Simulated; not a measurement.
SiC: response to strain

The parent structure is SiC in the wurtzite structure (space group P6_3mc, No. 186).

```xyz
4
Lattice="3.0760 0.0000 0.0000 -1.5380 2.6639 0.0000 0.0000 0.0000 5.0478" Properties=species:S:1:pos:R:3 pbc="T T T"
Si     0.0000     1.7759     5.0457
Si     1.5380     0.8880     2.5218
C      0.0000     1.7759     1.8950
C      1.5380     0.8880     4.4189
```

Cartesian axes are those of the cell as printed.

Strains are applied to the cell and any free atomic positions relax.

The values are results of PBEsol/PAW, no spin-orbit coupling, not measurements.

Candidates:
(a) uniaxial strain ε_zz = −3.00 %
(b) uniaxial strain ε_zz = −2.40 %
(c) uniaxial strain ε_zz = −0.60 %
(d) uniaxial strain ε_zz = −1.80 %

Notes on the quantities. energy relative to the base: free energy F.

### Question
Order them by energy relative to the base, lowest first.

### Answer
(c) uniaxial strain ε_zz = −0.60 % (+0.6 meV/atom), (d) uniaxial strain ε_zz = −1.80 % (+5.8 meV/atom), (b) uniaxial strain ε_zz = −2.40 % (+10 meV/atom), (a) uniaxial strain ε_zz = −3.00 % (+16 meV/atom)

Stability against distortions was not tested.
